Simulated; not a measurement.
The reference is MnPt (space group P4/mmm, No. 123; a = 2.859 Å, c = 3.511 Å; ferromagnetic; relaxed with 0.1 eV smearing). Axes: x, y, z lie along a, b, c of the conventional cell.

All numbers come from PBEsol (PAW; 420 eV plane waves; without spin-orbit coupling).

Now apply this change: a pure shear with ε_xy = ε_yx = -0.0394; the atoms relax in the strained cell.

Problem. Predict the stress tensor and what it implies for the stiffness.

Solution. Stress of the strained cell less that of the base (GPa, compression positive):
```
    0.0     5.2     0.0
    5.2     0.0     0.0
    0.0     0.0     1.5
```

Then −Δσ/γ with γ = 2ε = -0.0788 gives secant stiffness values (nonlinear terms included at this strain): C66 ≈ 66 GPa.

As a check, the harmonic strain energy −½ V₀ Δσ:ε is 18 meV/atom; the computed energy rise is 18 meV/atom.

The magnetic state is the one reached from the starting moments; the real material's order can differ, and small cells can't hold many antiferromagnetic ones. No phonon test of stability was made.
